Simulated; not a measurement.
GaP: energy against volume

GaP (zinc blende, F-43m, 19.589 Å³/atom at rest, cube axes along x, y and z) under an equal strain ε along all three axes. LDA in a plane-wave DFT program (PAW, default set), 420 eV, 11×11×11 Γ-centred mesh, Fermi-Dirac smearing 0.05 eV; ions are relaxed within the symmetry of each cell.

Here V stands for volume and E for E less E0.

| volume (Å³/atom) | E less E0 (meV/atom) | pressure (GPa) |
|---|---|---|
| 17.878 | ? | ? |
| 18.437 | 21.18 | 6.23 |
| 18.721 | 11.70 | 4.51 |
| 19.007 | 5.10 | 2.89 |
| 19.297 | 1.24 | 1.39 |
| 19.589 | 0.00 | -0.01 |
| 19.884 | 1.23 | -1.31 |
| 20.183 | 4.82 | -2.52 |
| 20.484 | 10.62 | -3.64 |
| 20.788 | 18.55 | -4.69 |

The 9 complete rows are fitted with the third-order Birch-Murnaghan form, a cubic in V^(-2/3), E against V. With u = V^(-2/3) - 0.138, the rows have u = 0.005287, 0.003834, 0.002408, 0.000997, -0.000387, -0.001752, -0.003101, -0.004426, -0.005731. Least squares gives E = 0.095 + 498.3·u + 654723·u² + 1037902·u³. Residuals (row less fit): -0.004, 0.012, -0.006, -0.004, 0.000, 0.004, 0.005, -0.005, 0.002; standard error 0.007 (degrees of freedom: 5). Its minimum lies at u = -0.000381, so V0 = (0.137619)^(-3/2) = 19.59. There d²E/du² = 1307000, so B0 = (4/9) × 19.59^(-7/3) × 1307000 × 0.160218 = 90.0 GPa (the last factor turns the table's units into GPa).

### Question
Estimate the missing E (V = 17.878); what did the run itself give?

### Answer
u = 0.008258, so E = 0.095 + 498.3 × 0.008258 + 654723 × 0.008258² + 1037902 × 0.008258³ = 49.443 meV/atom. The calculation gives 49.41 meV/atom, 0.033 meV/atom below the prediction (0.1 % of the range of E in the table). The row lies outside the fitted rows, so this is an extrapolation. From the scatter of the fitted rows alone, a prediction at this place has a standard error of 0.036 meV/atom, so the miss is 0.9 times that.

Other structures, which can take over under pressure, weren't tried. Rows are the converged runs of the series near zero and its far end; series whose fitted rows scatter by over a few per cent of the range, as at a crossing or softening among them, aren't shown in this form.
